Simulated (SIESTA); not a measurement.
## Short convergence ladders for CoSi₂ (I4mm, 3 atoms in the cell)

```
CELL_PARAMETERS angstrom
      0.00000     2.67196     2.67196
      2.67196     0.00000     2.67196
      2.67196     2.67196     0.00000
ATOMIC_POSITIONS crystal
  Co 0.00936 0.00936 0.99064
  Si 0.25000 0.25000 0.25000
  Si 0.75000 0.75000 0.75000
```

Base method: SIESTA 5.4.2 with GGA PBEsol, numerical atomic orbitals DZP, PseudoDojo PBEsol standard norm-conserving potentials (rewritten from UPF to PSML).

Base settings: XC.functional = GGA; XC.authors = PBEsol; potentials = PseudoDojo PBEsol standard; PAO.BasisSize = DZP; PAO.EnergyShift = 0.01 Ry; MeshCutoff = 350 Ry; kgrid.MonkhorstPack = 5 5 5; OccupationFunction = FD; ElectronicTemperature = 1160.45 K; MaxSCFIterations = 150.

**The k-point mesh at a smearing width of 0.02 eV**

In this ladder: ElectronicTemperature = 232.09 K.

Only quantities that move along the ladder and can be compared are tabulated.

```csv
kgrid.MonkhorstPack,free energy less the last step's (meV/atom),pressure (GPa),largest difference of a force vector from the last step's (eV/Å)
4 4 4,-4.56,-4.94,0.021
6 6 6,3.09,-4.66,0.003
8 8 8,0.39,-4.68,0.009
12 12 12,-0.56,-4.67,0.001
17 17 17,0.27,-4.66,0.001
21 21 21,0.00,-4.66,0.000
```

Coarsest kgrid.MonkhorstPack that holds the forces within 0.005 eV/Å of the last step, with all finer ones: 12 12 12; the step before is off by 0.009 eV/Å.

Coarsest kgrid.MonkhorstPack that holds the pressure within 0.1 GPa of the last step, with all finer ones: 6 6 6; the step before is off by 0.29 GPa.

Coarsest kgrid.MonkhorstPack that holds the free energy within 2 meV/atom of the last step, with all finer ones: 8 8 8; the step before is off by 3.1 meV/atom.

**The width of Fermi-Dirac smearing**

In this ladder: kgrid.MonkhorstPack = 8 8 8.

Narrow widths need finer meshes than wide ones, so the last steps can hold mesh noise.

Only quantities that move along the ladder and can be compared are tabulated; pressure and forces are left out.

```tsv
ElectronicTemperature	free energy less the last step's (meV/atom)
11604.5 K	-715.58
5802.26 K	-153.67
3481.36 K	-49.54
1160.45 K	0.00
```

Widest ElectronicTemperature that holds the free energy within 5 meV/atom: not settled: the last two steps still differ by 50 meV/atom, over half the tolerance, so the ladder does not show it.

**The SCF threshold**

In this ladder: SCF.DM.Tolerance = default; SCF.DM.Converge = false; SCF.H.Converge = false; SCF.FreeE.Converge = true.

The mesh stays at the base's, so the ladder's end is converged at best in this setting alone.

Only quantities that move along the ladder and can be compared are tabulated.

```csv
SCF.FreeE.Tolerance,free energy less the last step's (meV/atom),pressure (GPa)
1.0E-01 eV,1.23,-4.17
1.0E-03 eV,1.31,-4.35
1.0E-05 eV,0.00,-4.25
1.0E-07 eV,0.00,-4.25
1.0E-10 eV,0.00,-4.25
1.0E-12 eV,0.00,-4.25
```

Coarsest SCF.FreeE.Tolerance that holds the pressure within 0.05 GPa of the last step, with all finer ones: 1.0E-05 eV; the step before is off by 0.09 GPa.

Coarsest SCF.FreeE.Tolerance that holds the free energy within 0.5 meV/atom of the last step, with all finer ones: 1.0E-05 eV; the step before is off by 1.3 meV/atom.

On the base run: the starting cell has typed, rounded lattice constants, without a prior relaxation at this level. Its lattice was rescaled by up to half a per cent. One atom was moved a little off its site on purpose. Spin polarisation is off. Values carry the incompleteness of an atom-centred basis. In the base run, with a pressure of about -4 GPa the cell is away from its equilibrium volume at this level. Without a gap this mesh is coarse (it stands for a supercell whose shortest vector is 19 Å).

Left out of this page: 1 run of the series outside the window shown, repeating another row's setting, or not comparable.
